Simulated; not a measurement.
Strongest site found for several adsorbates on monolayer 1H MoS2 basal plane.

Host crystal: monolayer 1H MoS2, with a band gap (PBE, scalar-relativistic without spin-orbit coupling).

Calculation: PBE (plane waves to 420 eV, PAW).

Counted are starts at which the adsorbate stayed whole and on top. Thin slabs; no dispersion, zero-point or thermal terms; negative values mean that the adsorbate is more stable on the sheet than in its listed reference. A positive value against a bulk element or a mix of gases doesn't mean that a free atom or radical would stay unbound.

```tsv
adsorbate, area an adsorbate	reference	bonded to	E_ads (eV)	shortest distance to the host (Å)
Au, 79 Å²	an atom of fcc Au	S	2.36	2.35
Cu, 79 Å²	an atom of fcc Cu	Mo + 3 S	2.19	2.26
W, 79 Å²	an atom of bcc W	Mo + 3 S	?	2.22
Si, 79 Å²	an atom of silicon	2 S	3.18	2.26
NH2, 79 Å²	NH3(g) − ½ H2(g)	S	2.54	1.87
Ti, 79 Å²	an atom of hcp Ti	3 Mo + 3 S	2.65	2.20
Al, 79 Å²	an atom of fcc Al	3 S	1.92	2.57
NH3, 79 Å²	NH3(g)	none within bonding distance	-0.03	?
SiH3, 79 Å²	SiH4(g) − ½ H2(g)	S	?	2.36
```

What belongs in the gaps?


- W, 79 Å², E_ads (eV): 6.38
- NH3, 79 Å², shortest distance to the host (Å): 3.76
- SiH3, 79 Å², E_ads (eV): 1.36
